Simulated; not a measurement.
Results of PBE0 (plane waves, PAW) for HgF (I4/mmm, No. 139; cell taken from a computed entry).

Numerical settings: plane-wave cutoff 460 eV, 10×10×10 k mesh, Fermi–Dirac smearing 0.01 eV, scalar-relativistic PAW data made under PBE.

Cell (relaxed with PBEsol):

```cif
data_F2Hg2
_chemical_formula_sum 'Hg2 F2'
_space_group_name_H-M_alt 'P 1'
_space_group_IT_number 1
_cell_length_a 6.02980
_cell_length_b 6.02980
_cell_length_c 6.02980
_cell_angle_alpha 144.465
_cell_angle_beta 144.465
_cell_angle_gamma 51.133
loop_
_space_group_symop_operation_xyz
  'x, y, z'
loop_
_atom_site_label
_atom_site_type_symbol
_atom_site_fract_x
_atom_site_fract_y
_atom_site_fract_z
_atom_site_occupancy
Hg1 Hg 0.88387 0.88387 0.00000 1
Hg2 Hg 0.11613 0.11613 0.00000 1
F1 F 0.68799 0.68799 0.00000 1
F2 F 0.31201 0.31201 0.00000 1
```

Task: Give the computed band gap, smallest direct gap on the k points sampled and Γ–Γ gap.

Result: 
* **band gap**: 3.07 eV
* **smallest direct gap on the k points sampled**: 4.44 eV
* **Γ–Γ gap**: 8.87 eV

Note: cell and atoms aren't relaxed at this level (largest force component 0.03 eV/Å, pressure 2.2 GPa).

Spin–orbit coupling is not included.

Computed values are for the static lattice.

The result took very roughly 22 core-minutes.
